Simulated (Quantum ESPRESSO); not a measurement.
Troubleshooting Quantum ESPRESSO: a failed run on ZrZn2 (Fd-3m, 6 atoms in the cell). The aim is a self-consistent single point with DFT, PBEsol, plane waves, PSlibrary ultrasoft (PBE) pseudopotentials.

Input:

```fortran
&control
   calculation = 'scf',
   prefix = 'zrzn2',
   outdir = './tmp',
   pseudo_dir = './',
   tprnfor = .true.,
   tstress = .true.,
/
&system
   ibrav = 0,
   nat = 6,
   ntyp = 2,
   ecutwfc = 55,
   ecutrho = 330,
   occupations = 'smearing',
   smearing = marzari-vanderbilt,
   degauss = 0.019992,
   nspin = 2,
   starting_magnetization(1) = 0.083,
   input_dft = 'pbesol',
/
&electrons
   conv_thr = 1.0d-10,
   mixing_beta = 0.5,
/
ATOMIC_SPECIES
Zr    91.2240  Zr.pbe-spn-rrkjus_psl.1.0.0.UPF
Zn    65.3800  Zn.pbe-dn-rrkjus_psl.1.0.0.UPF
ATOMIC_POSITIONS angstrom
Zr    5.5178100000    5.5178100000    5.5178100000
Zr    3.6785400000    3.6785400000    3.6785400000
Zn    2.7589050000    0.9196350000    2.7589050000
Zn    0.9196350000    0.9196350000    0.9196350000
Zn    0.9196350000    2.7589050000    2.7589050000
Zn    2.7589050000    2.7589050000    0.9196350000
K_POINTS automatic
4 4 4  0 0 0
CELL_PARAMETERS angstrom
   0.0000000000     3.6785400000     3.6785400000
   3.6785400000     0.0000000000     3.6785400000
   3.6785400000     3.6785400000     0.0000000000
```

Output, abridged:

```
     This program is part of the open-source Quantum ESPRESSO suite
     for quantum simulation of materials; please cite

 %%%%%%%%%%%%%%%%%%%%%%%%%%%%%%%%%%%%%%%%%%%%%%%%%%%%%%%%%%%%%%%%%%%%%%%%%%%%%%
     Error in routine  read_namelists (1):
      bad line in namelist &system: "   degauss = 0.019992," (error could be in the previous line)
 %%%%%%%%%%%%%%%%%%%%%%%%%%%%%%%%%%%%%%%%%%%%%%%%%%%%%%%%%%%%%%%%%%%%%%%%%%%%%%

     stopping ...
```

Problem. From the messages shown, name the fault and mend the input.

Solution. The fault is a string without quotes in a namelist. Fortran namelists need character values in quotes. To fix it, quote the value. The program stopped before any SCF iteration.

An input that runs soundly differs in these lines (not the only fix; some lines may just follow from the change or write a value another way):
```diff
-   smearing = marzari-vanderbilt,
+   smearing = 'marzari-vanderbilt',
```

With that input, the run converged in 15 iterations: free energy E − TS -10749.7752 eV; Fermi level (on the code's own zero) 13.00 eV; pressure -4.68 GPa; size of the cell's spin moment 1.61 μB; site moments (μB, in the program's spheres or projections) Zr 0.48, Zr 0.48, Zn 0.01, Zn 0.01, Zn 0.01, Zn 0.01 (DFT, PBEsol, plane waves, PSlibrary ultrasoft (PBE) pseudopotentials).

On the sound input: the starting cell comes from a database of computed structures (which also holds hypothetical and non-ambient phases and stackings), without a prior relaxation at this level. The magnetic order is the one reached from the typed start; others were not searched systematically. With a pressure of about -5 GPa the cell is away from its equilibrium volume at this level.
